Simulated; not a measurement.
Subject: the strain energy of HfO2, cell A over cell B. The value is E(A) − E(B), in meV per atom.

A: HfO2 (P2₁/c), 12 atoms in the cell, strained: lattice held at the given values, k-point mesh 6×6×6 on the run's own vectors.
```
HfO2
1.0
    5.11201     0.00000     0.00000
    0.00000     5.16867     0.00000
   -0.87923     0.00000     5.22116
Hf O
4 8
Cartesian
  0.79329   2.36745   3.69658
  3.43948   2.80122   1.52458
  2.99987   4.95178   4.13517
  1.23291   0.21688   1.08600
  1.41822   3.83429   5.11838
  2.81456   1.33438   0.10278
  2.37494   1.24995   2.71336
  1.85784   3.91871   2.50780
  0.06893   1.74647   1.77525
  4.16385   3.42220   3.44591
  4.60346   4.33080   0.83533
 -0.37069   0.83786   4.38583
```

B: HfO2 (P2₁/c), 12 atoms in the cell, k-point mesh 8×8×8 on the run's own vectors.
```
CELL_PARAMETERS angstrom
      5.16189     0.00000    -0.00526
      0.00000     5.21221     0.00000
     -0.89318     0.00000     5.27783
ATOMIC_POSITIONS crystal
  Hf 0.27574 0.45712 0.70839
  Hf 0.72426 0.54288 0.29161
  Hf 0.72426 0.95712 0.79161
  Hf 0.27574 0.04288 0.20839
  O  0.44918 0.74282 0.97664
  O  0.55082 0.25718 0.02336
  O  0.55082 0.24282 0.52336
  O  0.44918 0.75718 0.47664
  O  0.06709 0.32854 0.34853
  O  0.93291 0.67146 0.65147
  O  0.93291 0.82854 0.15147
  O  0.06709 0.17146 0.84853
```

Computed with an electronic-structure code (plane waves, PAW), its PAW set soft_1, cutoff 420 eV, 500 eV for r2SCAN. The structures are at rest with PBE, within the held lattices; other levels are single points on them. HSE06 runs on coarser k-point meshes, mended by the PBE difference between the two meshes. Neutral cells; Fermi-Dirac smearing of at most 0.05 eV in the solids, energies taken to zero width. The lattices are those relaxed with PBE or held as stated, so at other levels the solids can be strained, which adds to the spread. A dispersion term (D3(BJ), or D4 for r2SCAN) was computed beside these levels and is taken off wherever the name lacks it. Space groups of crystals are read within 0.01 Å. Nuclei at rest; no vibrational terms. No structure search was made; lower ones may exist. The runs are scalar-relativistic, without spin-orbit coupling.

Levels: PBE, LDA, PBEsol, RPBE, r2SCAN, HSE06.

Task: Which lies lower at each level?

Result: HfO2 (P2₁/c) (B): PBE (6), RPBE (15); HfO2 (P2₁/c) (A): LDA (-19), PBEsol (-8), r2SCAN (-4), HSE06 (-4) (values in meV/atom; within 2 meV/atom of zero counts as too close to call). The levels shown span 34 meV/atom, from LDA (-19) to RPBE (15). They disagree on the sign.

The program is a first-principles code.
